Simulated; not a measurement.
This input is the reference run, MgS in the rock salt structure (space group Fm-3m, No. 225), computed with PBE (plane waves to 420 eV, PAW, without spin-orbit coupling):

Input:
```yaml
crystal:
  lattice:
    - [0, 2.6148445227, 2.6148445227]
    - [2.6148445227, 0, 2.6148445227]
    - [2.6148445227, 2.6148445227, 0]
  atoms:
    - { symbol: Mg, position: [0, 0, 0] }
    - { symbol: S, position: [0.5, 0.5, 0.5] }
basis: { ecutwfc: 420, ecutrho_ratio: 4, xc_grid: 2, fft_grid_basis: typed }
kpoints: { mp_grid: { grid: [11, 11, 11] } }
hamiltonian:
  xc: pbe
  dispersion: none
  pseudopotentials: { kind: paw }
scf: { occupations: { method: fermi_dirac, width: 0.05 }, convergence: { dr2_threshold: 0.0000000002 } }
output: { forces: true, stress: true }
checkpoint: { write: state.ck, write_every: 1000 }
```

**Question.** Write the input for this change: uniaxial strain ε_zz = +2.50 %, all other strain components held at zero, atoms relaxed at fixed cell.

**Answer.** 
Input:
```yaml
crystal:
  lattice:
    - [0, 2.6148445227, 2.6802156358]
    - [2.6148445227, 0, 2.6802156358]
    - [2.6148445227, 2.6148445227, 0]
  atoms:
    - { symbol: Mg, position: [0, 0, 0] }
    - { symbol: S, position: [0.5, 0.5, 0.5] }
basis: { ecutwfc: 420, ecutrho_ratio: 4, xc_grid: 2, fft_grid_basis: typed }
kpoints: { mp_grid: { grid: [11, 11, 11] } }
hamiltonian:
  xc: pbe
  dispersion: none
  pseudopotentials: { kind: paw }
scf: { occupations: { method: fermi_dirac, width: 0.05 }, convergence: { dr2_threshold: 0.0000000002 } }
relax: { f_tol: 0.005, max_steps: 50 }
output: { forces: true, stress: true }
checkpoint: { write: state.ck, write_every: 1000 }
```
This is the input that was run.

Whether these cells are dynamically stable was not tested.
